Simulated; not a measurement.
Start from MgO in the rock salt structure (space group Fm-3m, No. 225; a = 4.204 Å).

The other end (x = 1) is BaO in the rock salt structure (space group Fm-3m, No. 225): 21.30 Å³/atom, gap 2.38 eV.

All numbers come from r2SCAN, spin-orbit coupling left out.

Ba replaces a fraction x of Mg; each row is one arrangement (x, atoms in the cell, starting space group or random), fully relaxed.

One change was made to it. Results:

| quantity | base | after |
|---|---|---|
| mixing energy | – | +0.364 eV/atom |
| gap character (in this cell's own zone, which can be folded) | direct at Γ | indirect, L₂ → Y₂ |
| band gap | 5.68 eV | 3.08 eV |

### Question
Which of these changes matches the shifts?
(A) x(Ba) = 0.75, 8 atoms, P4/mmm
(B) x(Ba) = 0.5, 4 atoms, P4/mmm
(C) x(Ba) = 0.75, 8 atoms, I4/mmm
(D) x(Ba) = 0.333, 6 atoms, Immm
(E) x(Ba) = 0.5, 8 atoms, C2/m

### Answer
E, x(Ba) = 0.5, 8 atoms, C2/m. For comparison, the band gap in the other runs: x(Ba) = 0.5, 4 atoms, P4/mmm gives 0.75 eV; x(Ba) = 0.75, 8 atoms, I4/mmm gives 2.63 eV; x(Ba) = 0.333, 6 atoms, Immm gives 3.41 eV; x(Ba) = 0.75, 8 atoms, P4/mmm gives 2.20 eV.

Each cell is one ordered arrangement of few atoms, which overstates ordering effects compared with a random alloy. Stability against distortions was not tested. Labels are those of the standard path for the cell's own space group.
